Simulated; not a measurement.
# BaTiO3, carrier doping

Start from BaTiO₃ (space group R3m, No. 160).

```yaml
crystal:
  lattice:
    - [2.86375, 1.65338, 2.35702]
    - [-2.86375, 1.65338, 2.35702]
    - [0.00000, -3.30677, 2.35702]
  atoms:
    - { symbol: Ba, position: [0.00352, 0.00352, 0.00352] }
    - { symbol: Ti, position: [0.51781, 0.51781, 0.51781] }
    - { symbol: O, position: [0.48682, 0.97611, 0.48682] }
    - { symbol: O, position: [0.48682, 0.48682, 0.97611] }
    - { symbol: O, position: [0.97611, 0.48682, 0.48682] }
```

Carriers are added at fixed cell with a uniform background, and the atoms are relaxed for each doping. With electrons at 2.0×10^22 cm⁻³ the polar distortion vanishes at both levels (space group R-3m). With electrons at 3.0×10^21 cm⁻³ it vanishes in r2SCAN only, and PBE keeps R3m. The Fermi–Dirac width is that of 300 K.

Levels (PAW, earlier PAW set): PBE (420 eV, no spin-orbit coupling); r2SCAN (500 eV, no spin-orbit coupling).

The base cell above is that of PBE; each level relaxes its own structures.

Notes on the quantities. Fermi level from band edge: Fermi level relative to the doped band's edge (positive inside the band; to 0.05 eV).

```json
[
 {"case": "electrons 3.0×10^21 cm⁻³", "Fermi level from band edge, PBE": "+0.25 eV", "Fermi level from band edge, r2SCAN": "+0.25 eV"},
 {"case": "electrons 2.0×10^22 cm⁻³", "Fermi level from band edge, PBE": "+1.05 eV", "Fermi level from band edge, r2SCAN": "+1.05 eV"},
 {"case": "holes 3.0×10^21 cm⁻³", "Fermi level from band edge, PBE": "+0.10 eV", "Fermi level from band edge, r2SCAN": "+0.10 eV"},
 {"case": "holes 2.0×10^22 cm⁻³", "Fermi level from band edge, PBE": "+0.35 eV", "Fermi level from band edge, r2SCAN": "+0.35 eV"}
]
```

The two levels differ by at most about 0.05 eV. They put the cases in the same order.

Carriers are added with a uniform compensating background; total energy and stress of such cells depend on the potential's zero and are not compared; many-body gap narrowing is missing at this level. Stability against distortions was not tested. All final runs are without spin polarisation. This is not the structure that BaTiO3 has at room temperature and ambient pressure.
